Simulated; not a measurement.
Consider H vacancy in KMgH3 (Pm-3m), charge state +1. These are PBE, PAW (plane waves to 420 eV) values and carry that method's errors.

Settings: 135 host sites, the relaxed PBE lattice, the Γ point alone, smearing 0.01 eV, spin-restricted, no image-charge correction. Energies are static. The charge state is imposed; whether it is stable for some Fermi level was not computed. Forms of the defect that were not tried may lie lower.

Image 1 of the converged band (a nearby H atom hops onto the vacant site), 0.077 eV above the start, with the true forces in eV/Å:

```xyz
134
Lattice="12.074 0.000 0.000 0.000 12.074 0.000 0.000 0.000 12.074" Properties=species:S:1:pos:R:3:forces:R:3 pbc="T T T"
K     -0.065    -0.002    -0.078   -0.0077   -0.0002    0.0019
K     -0.064    -0.002     4.098   -0.0087   -0.0001   -0.0023
K     -0.015     0.004     8.048   -0.0019   -0.0030   -0.0004
K     -0.039     4.045    -0.051    0.0001   -0.0064    0.0074
K     -0.040     4.045     4.072    0.0000   -0.0065   -0.0071
K     -0.015     4.032     8.047   -0.0017   -0.0017    0.0001
K     -0.032     8.030    -0.033   -0.0061   -0.0043   -0.0019
K     -0.033     8.030     4.054   -0.0052   -0.0046    0.0008
K     -0.008     8.050     8.047   -0.0017   -0.0020    0.0004
K      4.062    -0.026    -0.083    0.0035    0.0070    0.0055
K      4.063    -0.026     4.105    0.0033    0.0069   -0.0068
K      4.017     0.003     8.048    0.0020   -0.0028   -0.0001
K      4.029     4.035    -0.051    0.0011   -0.0062    0.0079
K      4.029     4.036     4.071    0.0014   -0.0068   -0.0074
K      4.014     4.027     8.047    0.0014   -0.0029    0.0002
K      4.055     8.026    -0.034   -0.0003   -0.0025   -0.0011
K      4.055     8.026     4.055   -0.0004   -0.0025    0.0006
K      4.023     8.047     8.047   -0.0010   -0.0005    0.0007
K      8.049    -0.016    -0.015   -0.0044    0.0039    0.0054
K      8.049    -0.016     4.035   -0.0046    0.0043   -0.0053
K      8.040    -0.002     8.047   -0.0009   -0.0013    0.0005
K      8.041     4.019    -0.005   -0.0065   -0.0056    0.0053
K      8.041     4.019     4.025   -0.0059   -0.0054   -0.0052
K      8.038     4.023     8.048   -0.0008   -0.0007   -0.0005
K      8.046     8.041     0.000   -0.0017   -0.0016    0.0004
K      8.047     8.042     4.020   -0.0033   -0.0021    0.0000
K      8.043     8.045     8.047   -0.0012   -0.0011    0.0007
Mg     1.956     2.199     2.011    0.0369    0.0221   -0.0032
Mg     1.990     2.018     6.047    0.0080   -0.0094   -0.0028
Mg     1.991     2.017    10.048    0.0046   -0.0063   -0.0006
Mg     2.011     6.022     2.009   -0.0056    0.0084    0.0055
Mg     2.005     6.043     6.036   -0.0009   -0.0043    0.0049
Mg     2.005     6.042    10.058   -0.0029   -0.0016    0.0011
Mg     2.020     9.833     2.011   -0.0088   -0.0057   -0.0069
Mg     2.006    10.066     6.048   -0.0016   -0.0010   -0.0049
Mg     2.006    10.066    10.049    0.0003    0.0024   -0.0049
Mg     6.055     1.955     2.011   -0.0478   -0.0020   -0.0041
Mg     6.028     2.011     6.042    0.0023   -0.0027   -0.0038
Mg     6.028     2.010    10.055   -0.0024    0.0036   -0.0043
Mg     6.017     6.020     2.010   -0.0050   -0.0044   -0.0002
Mg     6.040     6.032     6.042   -0.0033   -0.0022    0.0025
Mg     6.039     6.031    10.053    0.0000    0.0032   -0.0002
Mg     6.044    10.056     2.010    0.0016   -0.0055    0.0027
Mg     6.041    10.050     6.043   -0.0005    0.0020    0.0015
Mg     6.040    10.050    10.051    0.0012    0.0029    0.0041
Mg    10.053     1.996     2.011   -0.0300   -0.0016   -0.0038
Mg    10.041     2.017     6.044    0.0054   -0.0024    0.0032
Mg    10.042     2.017    10.051    0.0005   -0.0024   -0.0062
Mg    10.066     6.027     2.010   -0.0066   -0.0014    0.0046
Mg    10.044     6.039     6.044    0.0014   -0.0039   -0.0029
Mg    10.044     6.040    10.050    0.0031   -0.0059    0.0042
Mg    10.057    10.069     2.009   -0.0036   -0.0065    0.0058
Mg    10.051    10.054     6.042   -0.0015   -0.0016    0.0042
Mg    10.050    10.054    10.050    0.0034   -0.0024    0.0072
H      2.001     0.000     6.027   -0.0013   -0.0007   -0.0002
H      2.001     0.000    10.067   -0.0005   -0.0032    0.0017
H      2.051     4.058     2.010   -0.0134    0.0064    0.0000
H      2.000     4.027     6.037   -0.0020   -0.0040   -0.0082
H      2.000     4.028    10.059   -0.0013   -0.0062    0.0072
H      2.005     7.980     2.009   -0.0077   -0.0117    0.0017
H      2.007     8.064     6.001   -0.0003    0.0006   -0.0039
H      2.007     8.064    10.093   -0.0008   -0.0011    0.0044
H      6.047    -0.022     2.010   -0.0046   -0.0033    0.0000
H      6.027    -0.004     6.032   -0.0039   -0.0022    0.0002
H      6.025    -0.004    10.063   -0.0028   -0.0041    0.0006
H      5.929     3.958     2.010    0.0033    0.0127   -0.0001
H      6.028     4.017     6.026   -0.0010   -0.0001    0.0017
H      6.029     4.017    10.069   -0.0018   -0.0046   -0.0014
H      6.010     8.047     2.010   -0.0040    0.0044    0.0006
H      6.034     8.044     6.032   -0.0029   -0.0009    0.0000
H      6.035     8.044    10.063   -0.0036   -0.0024   -0.0012
H     10.065    -0.005     2.009   -0.0050    0.0024    0.0010
H     10.057    -0.003     6.031    0.0002    0.0005    0.0001
H     10.058    -0.003    10.065   -0.0014    0.0007   -0.0018
H     10.093     4.001     2.011    0.0059   -0.0021   -0.0004
H     10.048     4.026     6.033   -0.0004   -0.0024    0.0007
H     10.048     4.026    10.062   -0.0003   -0.0020   -0.0007
H     10.098     8.057     2.011   -0.0015   -0.0007   -0.0011
H     10.056     8.050     6.034   -0.0017   -0.0015   -0.0014
H     10.057     8.050    10.062   -0.0026   -0.0002   -0.0001
H      0.042     1.880     2.011    0.0310   -0.0115    0.0004
H     -0.019     2.016     6.049    0.0002   -0.0013   -0.0030
H     -0.018     2.016    10.044    0.0012   -0.0017    0.0049
H      0.008     6.018     2.011   -0.0005    0.0002   -0.0013
H     -0.009     6.044     6.033   -0.0017   -0.0022    0.0000
H     -0.010     6.044    10.062    0.0002   -0.0027   -0.0003
H      0.076    10.174     2.010   -0.0052   -0.0056    0.0007
H      0.001    10.061     6.021   -0.0008   -0.0024    0.0006
H      0.001    10.061    10.073   -0.0033   -0.0029   -0.0004
H      3.751     1.550     2.010    0.1749    0.2241    0.0008
H      4.008     2.014     6.025   -0.0055   -0.0026    0.0008
H      4.007     2.015    10.069   -0.0025   -0.0042    0.0003
H      4.011     6.027     2.010   -0.0019    0.0094    0.0000
H      4.020     6.038     6.031   -0.0004   -0.0037   -0.0004
H      4.019     6.038    10.065   -0.0002   -0.0043   -0.0008
H      3.970    10.116     2.010   -0.0118    0.0186    0.0009
H      4.015    10.055     6.028   -0.0042    0.0002   -0.0002
H      4.015    10.055    10.066   -0.0044   -0.0003    0.0011
H      8.047     2.007     2.008   -0.0149    0.0017    0.0026
H      8.034     2.009     6.017   -0.0036   -0.0014    0.0004
H      8.033     2.009    10.079    0.0011   -0.0017   -0.0012
H      8.037     6.005     2.010    0.0025    0.0012   -0.0003
H      8.041     6.034     6.033   -0.0006   -0.0006   -0.0006
H      8.042     6.035    10.062   -0.0043   -0.0015   -0.0003
H      8.052    10.051     2.010   -0.0019   -0.0038   -0.0005
H      8.047    10.058     6.033   -0.0027    0.0004   -0.0008
H      8.046    10.059    10.063   -0.0044   -0.0001   -0.0012
H      1.937     1.999     0.015    0.0206   -0.0362    0.0139
H      1.938     2.000     4.005    0.0192   -0.0372   -0.0119
H      2.002     2.013     8.047    0.0011   -0.0045    0.0017
H      2.005     6.030     0.003    0.0009   -0.0028   -0.0003
H      2.007     6.030     4.018   -0.0008   -0.0023   -0.0048
H      2.007     6.059     8.048   -0.0009   -0.0025   -0.0026
H      2.016    10.152     0.063   -0.0044    0.0068    0.0095
H      2.016    10.153     3.957   -0.0048    0.0061   -0.0036
H      2.006    10.059     8.047   -0.0010   -0.0027    0.0042
H      5.977     1.990     0.021    0.0071   -0.0025   -0.0054
H      5.980     1.990     3.998    0.0046   -0.0020    0.0109
H      6.029     2.011     8.048   -0.0015   -0.0034    0.0021
H      6.027     6.019     0.003   -0.0018    0.0019    0.0011
H      6.027     6.019     4.018   -0.0014    0.0022   -0.0017
H      6.032     6.031     8.048   -0.0007   -0.0020   -0.0011
H      6.024    10.055     0.001   -0.0037   -0.0024   -0.0004
H      6.026    10.054     4.020   -0.0056   -0.0026   -0.0031
H      6.035    10.055     8.048   -0.0024   -0.0003   -0.0024
H     10.070     2.008     0.002    0.0037   -0.0016    0.0072
H     10.068     2.007     4.018    0.0044   -0.0009   -0.0028
H     10.030     2.013     8.048   -0.0010   -0.0010    0.0003
H     10.057     6.035     0.002   -0.0014   -0.0009   -0.0031
H     10.057     6.036     4.020   -0.0006   -0.0016   -0.0017
H     10.050     6.040     8.047    0.0000   -0.0021    0.0009
H     10.078    10.060     0.004   -0.0035   -0.0013   -0.0017
H     10.078    10.061     4.017   -0.0032   -0.0016   -0.0052
H     10.060    10.060     8.048   -0.0012   -0.0006   -0.0044
```
